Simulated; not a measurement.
A run: a hypothetical four-coordinated carbon crystal (Cmcm, 12 atoms in the primitive cell), relaxed under tension (P = −1 GPa); plane-wave PAW DFT at the PBEsol level (420 eV), no SOC.

Input:

Input:
```yaml
crystal:
  lattice:
    - [1.2509685567, -3.51099346, 0]
    - [1.2509685567, 3.51099346, 0]
    - [0, 0, 8.3227988058]
  atoms:
    - { symbol: C, position: [0.7588033036, 0.2411966964, 0.4451940926] }
    - { symbol: C, position: [0.2411966964, 0.7588033036, 0.5548059074] }
    - { symbol: C, position: [0.2411966964, 0.7588033036, 0.9451940926] }
    - { symbol: C, position: [0.7588033036, 0.2411966964, 0.0548059074] }
    - { symbol: C, position: [0.4307804507, 0.5692195493, 0.6574933908] }
    - { symbol: C, position: [0.5692195493, 0.4307804507, 0.3425066092] }
    - { symbol: C, position: [0.5692195493, 0.4307804507, 0.1574933908] }
    - { symbol: C, position: [0.4307804507, 0.5692195493, 0.8425066092] }
    - { symbol: C, position: [0.9704869284, 0.0295130716, 0.4096420591] }
    - { symbol: C, position: [0.0295130716, 0.9704869284, 0.5903579409] }
    - { symbol: C, position: [0.0295130716, 0.9704869284, 0.9096420591] }
    - { symbol: C, position: [0.9704869284, 0.0295130716, 0.0903579409] }
basis: { ecutwfc: 420, ecutrho_ratio: 4, xc_grid: 2, fft_grid_basis: typed }
kpoints: { mp_grid: { grid: [11, 11, 4] } }
hamiltonian:
  xc: pbesol
  dispersion: none
  pseudopotentials: { kind: paw }
scf: { occupations: { method: fermi_dirac, width: 0.05 } }
relax: { f_tol: 0.01, max_steps: 60, cell: { stress_tol: 0.02, p_target: -1.0 } }
output: { forces: true, stress: true }
checkpoint: { write: state.ck, write_every: 1000 }
```

Output (explanatory and most iteration lines left out):

```
Relaxation: its limit of steps is 60 (relax.max_steps)
Pseudopotential: C, paw, valence charge 4
Crystal: 12 atoms, lattice volume = 73.110 Å³
Basis set: ecut = 420 eV, 1433 PW (Γ), exchange–correlation on 50×50×120 points (8 copies of the dense FFT grid, shifted against one another)
Bands: 36, of which v1, the nominal top of the filled ones, is band 24 counted from 1 (23 counted from 0)
Symmetry: 8 space group operations
Space group: Cmcm (ITA 63), of the structure as read, at distance tolerance 4.2e-5 Å
k-points: 108 of 484
Functional: x = pbesol(κ = 0.804, μ = 0.12345679012345678), c = pbesol(β = 0.046)
SCF iter   1: F=—  HF=-2957.092492 eV  |F-HF|=—  |Δ(HF+E_count)|=         —  Δρ=1.17e-2  dr2=6.51e-2  ethr=1.77e-3  ⟨swp⟩=6.4  Hψ=17829  notcnv=0  defer=191
SCF iter   2: F=—  HF=-2957.073049 eV  |F-HF|=—  |Δ(HF+E_count)|=   1.94e-2  Δρ=4.50e-3  dr2=7.48e-3  ethr=1.36e-4  ⟨swp⟩=2.9  Hψ=7842  notcnv=0  defer=640
SCF 1 converged in 6 iterations: F = -2957.071114 eV  dr2 = 4.75e-9
relax step   1: F+E_penalty+E_count = -2957.07111445 eV  Δ(F+E_penalty+E_count) = +0.000e0 eV  max|allowed force component| = 9.767e-4 eV/Å  Δτ_max = 0.0000 Å  P = -0.001 GPa  Ω = 73.110 Å³  (6 SCF iters, dr2 threshold 1.00e-7 eV, accepted)
[... steps on the carried basis left out ...]
relax step   8: F+E_penalty+E_count = -2957.07047712 eV  Δ(F+E_penalty+E_count) = -1.241e-5 eV  max|allowed force component| = 1.139e-4 eV/Å  Δτ_max = 0.0000 Å  P = -1.000 GPa  Ω = 73.297 Å³  stress off target by 1.21e-3 GPa  SCF on the basis re-selected at this cell (its energy is not comparable with the rows above)  (3 SCF iters)
SCF converged after 3 iterations
Free energy (F): -2957.070477 eV
Internal energy: -2957.070477 eV  (E = F + TS)
E sigma→0 (E₀):  -2957.070477 eV
Fermi energy:    13.188253 eV
--- Forces (eV/Å), atoms counted from 1 ---
  atom   1  C     -0.00000000    -0.00007375     0.00001351
  atom   2  C      0.00000000     0.00007375    -0.00001351
  atom   3  C      0.00000000     0.00007375     0.00001351
  atom   4  C     -0.00000000    -0.00007375    -0.00001351
  atom   5  C      0.00000000    -0.00010621     0.00000626
  atom   6  C     -0.00000000     0.00010621    -0.00000626
  atom   7  C     -0.00000000     0.00010621     0.00000626
  atom   8  C      0.00000000    -0.00010621    -0.00000626
  atom   9  C     -0.00000000    -0.00002883     0.00011389
  atom  10  C     -0.00000000     0.00002883    -0.00011389
  atom  11  C     -0.00000000     0.00002883     0.00011389
  atom  12  C     -0.00000000    -0.00002883    -0.00011389
--- Stress (GPa, compression-positive) ---
       -1.000828       0.000000       0.000000
        0.000000      -0.998786       0.000000
        0.000000       0.000000      -0.999688
  P = ⅓ Tr σ = -0.9998 GPa (-9.998 kbar)
--- Relaxed structure (6 steps of the walk, 6 accepted, 2 SCFs on fresh bases) ---
  cell:  # Å, volume = 73.2973 Å³
    - [1.2520324951041433, -3.5136713201079544, 0.0]
    - [1.2520324951041433, 3.5136713201079544, 0.0]
    - [0.0, 0.0, 8.330689952584969]
  atoms:
    - { symbol: C, position: [0.7588090956909735, 0.24119090430902668, 0.4452325047932273] }
    - { symbol: C, position: [0.24119090430902668, 0.7588090956909735, 0.5547674952067728] }
    - { symbol: C, position: [0.24119090430902668, 0.7588090956909735, 0.9452325047932271] }
    - { symbol: C, position: [0.7588090956909735, 0.24119090430902668, 0.05476749520677273] }
    - { symbol: C, position: [0.4308073419025429, 0.569192658097457, 0.6574784819766865] }
    - { symbol: C, position: [0.569192658097457, 0.4308073419025429, 0.34252151802331343] }
    - { symbol: C, position: [0.569192658097457, 0.4308073419025429, 0.15747848197668649] }
    - { symbol: C, position: [0.4308073419025429, 0.569192658097457, 0.8425215180233135] }
    - { symbol: C, position: [0.9704922984066853, 0.029507701593314672, 0.4096786076067974] }
    - { symbol: C, position: [0.029507701593314672, 0.9704922984066853, 0.5903213923932028] }
    - { symbol: C, position: [0.029507701593314672, 0.9704922984066853, 0.9096786076067972] }
    - { symbol: C, position: [0.9704922984066853, 0.029507701593314672, 0.09032139239320267] }
```

Each relaxation kept the symmetry of its starting cell; stability was not tested.
